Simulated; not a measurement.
Base system: Au in the fcc (Cu type) structure (space group Fm-3m, No. 225; relaxed with 0.1 eV smearing).

```
CELL_PARAMETERS angstrom
      0.00000     2.07894     2.07894
      2.07894     0.00000     2.07894
      2.07894     2.07894     0.00000
ATOMIC_POSITIONS crystal
  Au 0.00000 0.00000 0.00000
```

Cartesian axes are those of the cell as printed.

Level of theory: PBE (plane waves to 420 eV, PAW, no spin-orbit coupling).

Base values:

```
Quantity    Value
--------  -------
Pressure  0.0 GPa
```

Modification: biaxial strain −1.67 %, plane normal [111], relaxed out of plane (Cartesian); in-plane vectors clamped, the third vector and the atoms free.

Problem. Predict the new pressure.

Solution. The pressure (mean of the normal stresses, compression positive) goes from zero to 1.6 GPa.

Problem. Estimate the effect on the energy relative to the base.

Solution. The energy rises by 4.0 meV/atom.

Problem. Estimate the effect on the ratio −ε⊥/ε∥.

Solution. The ratio −ε⊥/ε∥ is 1.49.

Whether these cells are dynamically stable was not tested.

The program is a quantum-chemistry and plane-wave code.
